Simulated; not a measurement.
Consider a (110) superlattice of 7 layers of MgS and 7 of LaN (both in the rock salt type), in-plane lattice that of LaN; the cell holds Mg7S7La7N7.

Calculation: PBE (plane waves to 420 eV, PAW). No spin–orbit coupling; PBE gaps are too small against experiment. Its k-point mesh 8×6×2, Fermi–Dirac width 0.01 eV.

**Question.** Predict its period and gap.

**Answer.** 
* **period**: 26.06 Å
* **in-plane lattice vector**: 3.755 Å
* **strain of bulk MgS held on this lattice, in plane and along the normal**: +1.53 %, then -0.78 %
* **PBE gap of the superlattice over the mesh and listed points off it**: 0.26 eV
